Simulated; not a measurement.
KF, response to strain

The parent structure is KF in the rock salt structure (space group Fm-3m, No. 225; a = 5.421 Å). Axes: x, y, z lie along the cube axes.

Strains are applied to the cell and any free atomic positions relax; under biaxial strain the out-of-plane vector relaxes too.

The values are results of plane-wave PAW DFT at the PBE level (unnamed code 420 eV), no SOC, not measurements.

| biaxial strain, plane normal [111], relaxed out of plane (%) | band gap (eV) |
|---|---|
| 0 | 5.96 |
| 0.42 | 5.93 |
| 0.83 | ? |
| 1.25 | 5.87 |
| 2.08 | 5.81 |
| 2.5 | 5.79 |

**Question.** Fit E_g = E₀ + Dε (ε in %) to the rows shown and predict the withheld row.

**Answer.** Least squares on the printed values gives E₀ = 5.96 eV, D = -69.3 meV per % of strain (largest residual 0.00 eV); this predicts 5.90 eV, and the run gives 5.90 eV, in agreement.

No phonon test of stability was made.
